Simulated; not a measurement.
Output of an unnamed-code run (abridged):

```
WARN basis.ecutwfc = 420 eV, the default
WARN dft: RAYON_NUM_THREADS=1 ignored (pool sized by the plan → 1); use --threads N
Pseudopotentials: kind: paw
Pseudopotential: Sc, paw, valence charge 11
Pseudopotential: Al, paw, valence charge 3
Crystal: 12 atoms, lattice volume = 436.594 Å³
Basis set: ecut = 420 eV, 8555 PW (Γ), exchange–correlation on 54×80×270 points (8 copies of the dense FFT grid, shifted against one another)
Bands: 42, of which v1, the nominal top of the filled ones, is band 30 counted from 1 (29 counted from 0)
Symmetry: 4 space group operations
Space group: Pmm2 (ITA 25), of the structure as read, at distance tolerance 7.6e-5 Å
k-points: 12 of 35
PAW frozen core: Sc, regenerated for the run's functional, and the local potential with it
PAW frozen core: Al, regenerated for the run's functional, and the local potential with it
Initial density: superposition of atomic densities (neutral atoms: chi_scale 0, normalization atom)
Initial wavefunctions: pseudopotential atomic-orbital guess
Eigensolver: davidson
Functional: x = pbesol(κ = 0.804, μ = 0.12345679012345678), c = pbesol(β = 0.046)
SCF iter   1: F=—  HF=-11060.326225 eV  |F-HF|=—  |Δ(HF+E_count)|=         —  Δρ=2.76e-2  dr2=3.80e1  ethr=3.10e-3  ⟨swp⟩=10.2  Hψ=2956  notcnv=0
all-band conjugate gradients solve this SCF's bands
preconditioner: auto → LDOS
SCF iter   2: F=—  HF=-11057.403047 eV  |F-HF|=—  |Δ(HF+E_count)|=    2.92e0  S|Δr|=    0.00e0  Δρ=2.34e-2  dr2=2.44e1  ethr=3.10e-3  ⟨swp⟩=5.6  Hψ=1350  notcnv=0  defer=55
SCF iter   3: F=—  HF=-11055.843277 eV  |F-HF|=—  |Δ(HF+E_count)|=    1.56e0  S|Δr|=    0.00e0  Δρ=3.89e-3  dr2=5.46e-1  ethr=3.10e-3  ⟨swp⟩=4.0  Hψ=1188  notcnv=0  defer=67
SCF iter   4: F=—  HF=-11055.774893 eV  |F-HF|=—  |Δ(HF+E_count)|=   6.84e-2  S|Δr|=    0.00e0  Δρ=1.31e-3  dr2=2.30e-2  ethr=9.09e-4  ⟨swp⟩=2.3  Hψ=630  notcnv=0  defer=67
SCF iter   5: F=—  HF=-11055.772710 eV  |F-HF|=—  |Δ(HF+E_count)|=   2.18e-3  S|Δr|=    0.00e0  Δρ=9.10e-4  dr2=9.19e-3  ethr=3.84e-5  ⟨swp⟩=2.8  Hψ=839  notcnv=0  defer=62
SCF iter   6: F=—  HF=-11055.771956 eV  |F-HF|=—  |Δ(HF+E_count)|=   7.53e-4  S|Δr|=    0.00e0  Δρ=3.58e-4  dr2=1.96e-3  ethr=1.53e-5  ⟨swp⟩=2.2  Hψ=730  notcnv=0  defer=62
SCF iter   7: F=—  HF=-11055.771877 eV  |F-HF|=—  |Δ(HF+E_count)|=   7.97e-5  S|Δr|=    0.00e0  Δρ=9.91e-5  dr2=1.39e-4  ethr=3.27e-6  ⟨swp⟩=2.0  Hψ=767  notcnv=0  defer=62
SCF iter   8: F=—  HF=-11055.771886 eV  |F-HF|=—  |Δ(HF+E_count)|=   9.09e-6  S|Δr|=    0.00e0  Δρ=3.85e-5  dr2=1.86e-5  ethr=2.32e-7  ⟨swp⟩=2.6  Hψ=775  notcnv=0  defer=62
SCF iter   9: F=—  HF=-11055.771876 eV  |F-HF|=—  |Δ(HF+E_count)|=   9.56e-6  S|Δr|=    0.00e0  Δρ=1.25e-5  dr2=2.12e-6  ethr=3.10e-8  ⟨swp⟩=2.2  Hψ=735  notcnv=0  defer=62
SCF iter  10: F=—  HF=-11055.771876 eV  |F-HF|=—  |Δ(HF+E_count)|=   1.44e-7  S|Δr|=    0.00e0  Δρ=5.13e-6  dr2=4.44e-7  ethr=3.53e-9  ⟨swp⟩=2.5  Hψ=764  notcnv=0  defer=62
SCF iter  11: F=-11055.771876 eV  HF=-11055.771876 eV  |F-HF|=3.35e-8  |Δ(HF+E_count)|=   1.83e-8  S|Δr|=    0.00e0  Δρ=2.11e-6  dr2=7.00e-8  ethr=1.67e-10  ⟨swp⟩=21.5  Hψ=3269  notcnv=0
SCF 1 converged in 11 iterations: F = -11055.771876 eV  dr2 = 7.00e-8
SCF converged after 11 iterations
Stability not checked (fill_not_monotonic)
Free energy (F): -11055.771876 eV
Harris-Foulkes:  -11055.771876 eV  (|F-HF|=3.35e-8)
Internal energy: -11055.757391 eV  (E = F + TS)
E sigma→0 (E₀):  -11055.767048 eV
Entropy (-TS):   -0.014486 eV (-1.207 meV/atom)
Fermi energy:    2.185393 eV
--- Per-component energies (eV) ---
  E_band       = -782.213484
  E_kinetic    = 828.595539
  E_local      = -16952.252662  (includes V_loc(G=0)·N_el)
  E_nonlocal   = 524.918920
  E_hartree    = 7972.326825
  E_xc         = -590.009730
  E_vxc        = -576.797966  (∫ρ·V_xc dr)
  E_paw        = -7013.497503  (= ΣΔE_a)
  E_vpaw       = -551.320054  (= ΣTr[D̂ρ^β])
  E_aug_tail   = 0.000093  (compensation charges beyond the density's cutoff)
  E_ewald      = 4173.601800
  E_core_change = 0.559327  (= ΣΔE_core)
  E_smearing   = -0.014486  (= −TS)
  E_closure    = -0.000000  (closes the sum)
  Σ components = -11055.771876   (vs F -11055.771876, Δ=0.00e0)
--- Forces (eV/Å), atoms counted from 1 ---
  atom   1  Sc     0.00000000     0.00000000     0.33071650
  atom   2  Sc    -0.00000000     0.00000000    -0.36391541
  atom   3  Sc    -0.00000000     0.00000000    -0.08067663
  atom   4  Al     0.00000000    -0.52369627     0.16320910
  atom   5  Al     0.00000000     0.52369627     0.16320910
  atom   6  Al    -0.00000000     0.00000000    -0.82738844
  atom   7  Al    -0.00000000     0.03931055    -0.02047637
  atom   8  Al     0.00000000    -0.03931055    -0.02047637
  atom   9  Al    -0.00000000     0.00000000    -0.10824524
  atom  10  Al     0.00000000    -0.00943017     0.34463441
  atom  11  Al     0.00000000     0.00943017     0.34463441
  atom  12  Al     0.00000000     0.00000000     0.07490275
  max |Σ_I F_I| component: 1.28e-4 eV/Å
--- Stress (GPa, compression-positive) ---
       -0.144547      -0.000000       0.000000
       -0.000000      -0.018652      -0.000000
        0.000000      -0.000000       0.389001
  P = ⅓ Tr σ = 0.0753 GPa (0.753 kbar)
  The stress holds the Pulay correction. Without it, at fixed plane waves, as pw.x and ABINIT print it: P = 0.0647 GPa
--- Band table (eV; the first three rows and the last of 12) ---
  k-point 0: bands = ["-47.3032", "-46.4228", "-46.3077", "-26.2248", "-25.9979", "-25.9405", "-25.2597", "-25.2206", "-25.2126", "-25.1476", "-25.1359", "-25.1008", "-7.4040", "-6.2073", "-4.5364", "-3.1608", "-2.8562", "-2.0308", "-1.8453", [...]
  k-point 1: bands = ["-47.3031", "-46.4228", "-46.3077", "-26.2248", "-25.9979", "-25.9409", "-25.2598", "-25.2206", "-25.2132", "-25.1481", "-25.1356", "-25.1008", "-7.2155", "-6.0450", "-4.7087", "-3.9078", "-3.2547", "-2.1668", "-1.6237", [...]
  k-point 2: bands = ["-47.3031", "-46.4228", "-46.3077", "-26.2248", "-25.9979", "-25.9416", "-25.2600", "-25.2205", "-25.2143", "-25.1490", "-25.1351", "-25.1008", "-6.6712", "-5.9150", "-5.3036", "-4.3728", "-3.5980", "-2.7059", "-1.5924", [...]
  k-point 11: bands = ["-47.3018", "-46.4212", "-46.3061", "-26.2221", "-26.0255", "-25.9387", "-25.2579", "-25.2557", "-25.2098", "-25.1447", "-25.1385", "-25.1309", "-5.1815", "-4.5627", "-3.8348", "-3.5910", "-3.0354", "-2.9581", "-2.4691", [...]
```

The structure:

```xyz
12
Lattice="4.0049 0.0000 0.0000 0.0000 5.6638 0.0000 0.0000 0.0000 19.2479" Properties=species:S:1:pos:R:3 pbc="T T T"
Sc     0.0000     2.6071     7.4496
Sc     0.0000     5.4390    10.3487
Sc     0.0000     2.6071    13.2479
Al     2.0024     1.1912     6.0000
Al     2.0024     4.0231     6.0000
Al     0.0000     5.4390     7.4496
Al     2.0024     4.0231     8.8992
Al     2.0024     1.1912     8.8992
Al     0.0000     2.6071    10.3487
Al     2.0024     1.1912    11.7983
Al     2.0024     4.0231    11.7983
Al     0.0000     5.4390    13.2479
```

Question: Reconstruct the input of this run.

Answer: Other spellings and defaults could give the same log, and not every line can be read from it. The input that was run (DFT, PBEsol, plane waves, PAW files made with PBE):

Unnamed-code input:
```yaml
# Al3Sc
crystal:
  lattice:
    - [4.004880, 0.000000, 0.000000]
    - [0.000000, 5.663756, 0.000000]
    - [0.000000, 0.000000, 19.247900]
  atoms:
    - { symbol: Sc, position: [0.000000, 0.460316, 0.387034] }
    - { symbol: Sc, position: [0.000000, 0.960316, 0.537653] }
    - { symbol: Sc, position: [0.000000, 0.460316, 0.688278] }
    - { symbol: Al, position: [0.500000, 0.210316, 0.311722] }
    - { symbol: Al, position: [0.500000, 0.710316, 0.311722] }
    - { symbol: Al, position: [0.000000, 0.960316, 0.387034] }
    - { symbol: Al, position: [0.500000, 0.710316, 0.462347] }
    - { symbol: Al, position: [0.500000, 0.210316, 0.462347] }
    - { symbol: Al, position: [0.000000, 0.460316, 0.537653] }
    - { symbol: Al, position: [0.500000, 0.210316, 0.612966] }
    - { symbol: Al, position: [0.500000, 0.710316, 0.612966] }
    - { symbol: Al, position: [0.000000, 0.960316, 0.688278] }
kpoints:
  mp_grid:
    grid: [7, 5, 1]
hamiltonian:
  xc: pbesol
  pseudopotentials:
    paw: { folder: ./paw }
    kind: paw
scf:
  occupations:
    method: cold
    width: 0.1
output:
  forces: true
  eigenvalues: true
  stress: true
```

The starting cell has typed, rounded lattice constants, without a prior relaxation at this level. The slab is cut from that crystal, and its faces are unrelaxed. Its lattice was rescaled in the plane by a random factor within 2.5 % of one. The two faces of this cut differ, and no dipole correction was used.

The unnamed code is an electronic-structure program.
